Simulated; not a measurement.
**Lu: response to strain**

The parent structure is Lu in the hcp (Mg type) structure (space group P6_3/mmc, No. 194; relaxed with 0.1 eV smearing).

```
Lu
1.0
    3.50616     0.00000     0.00000
   -1.75308     3.03643     0.00000
    0.00000     0.00000     5.48202
Lu
2
Direct
  0.66667   0.33333   0.75000
  0.33333   0.66667   0.25000
```

Strains are applied to the cell and any free atomic positions relax.

Computed with PBE, no SOC.

Candidates:
(a) isotropic strain −3.00 %
(b) isotropic strain +0.50 %
(c) isotropic strain −2.50 %
(d) isotropic strain +1.00 %
(e) isotropic strain +1.50 %

Notes on the quantities. energy relative to the base: free energy F.

Task: Order them by energy relative to the base, lowest first.

Result: (b) isotropic strain +0.50 % (+0.9 meV/atom), (d) isotropic strain +1.00 % (+3.7 meV/atom), (e) isotropic strain +1.50 % (+8.2 meV/atom), (c) isotropic strain −2.50 % (+25 meV/atom), (a) isotropic strain −3.00 % (+36 meV/atom)

Whether these cells are dynamically stable was not tested.
